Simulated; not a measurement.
# CaNi2: biaxial strain +0.94 %, plane normal [111], relaxed out of plane

Base system: CaNi2 in the cubic Laves (MgCu2 type) structure (space group Fd-3m, No. 227; a = 7.0666 Å; non-magnetic; a cell from a computed database, its experimental status unchecked). Axes: x, y, z lie along the cube axes.

Modification: biaxial strain +0.94 %, plane normal [111], relaxed out of plane (Cartesian); in-plane vectors clamped, the third vector and the atoms free.

Level of theory: PBEsol (plane waves to 420 eV, PAW, no spin-orbit coupling). Settings: 12×12×12 k-points, 0.05 eV Fermi–Dirac smearing.

The volume per atom increases by 0.172 Å³, from 14.70 Å³ to 14.88 Å³ and the shortest interatomic distance drops by 0.0039 Å to 2.495 Å. The energy increases by 1.5 meV/atom and the pressure (mean of the normal stresses, compression positive) goes from zero to -1.2 GPa. The band gap remains zero and the out-of-plane strain comes out as -0.71 % (rough). The mean in-plane stress (compression positive) is -1.8 GPa (rough).

Final structure (turned so that z lies along the plane normal):

```
CaNi2
1.0
    5.04384     0.00000     0.00000
    2.52192     4.36809     0.00000
    2.52192    -1.45603     4.05107
Ca Ni
2 4
Direct
  0.00098   0.49951   0.49853
  0.49902   0.75049   0.25147
  0.75000   0.12500   0.37500
  0.75000   0.12500   0.87500
  0.25000   0.12500   0.87500
  0.25000   0.62500   0.87500
```

Without a gap, meshes like the base's 12×12×12 leave anisotropic stresses uncertain by several tenths of a GPa, and small strain energies with them. Stability against distortions was not tested. Seeded moments were not kept for the base. The final runs are not spin-polarised. CaNi2 has a high density of states at the Fermi level and may be magnetic at this level.

The program is a code for electronic structure.
